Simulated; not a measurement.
Defect calculation: Ge on the Sb site in hexagonal Ge2Sb2Te5 (Kooi stacking)

Method: PBE-D3(BJ), PAW (plane waves to 420 eV). Details: 81-site cell; 2×2×2 Γ-centred k-points; start: the Sb site; no spin–orbit coupling; the functional gives the host a gap of only about 0.11 eV (12×12×2 k-points in the 9-atom cell); finite-size errors of tenths of an eV.

Neighbours after relaxation, in Å: of the Ge atom: Te 2.87, Te 2.88, Te 2.88, Te 3.25, Te 3.25, Te 3.25.

| charge | moment (μB) | largest move off a lattice site (Å) |
|---|---|---|
| 0† | quenched | 0.15 |

† Not settled in this cell, so no level is given: charge 0: a level filled in part.

Starting moments that weren't kept: charge 0 began with 1 μB and ended with 0.0.

All states together cost about 4 core-hours (a rough figure).
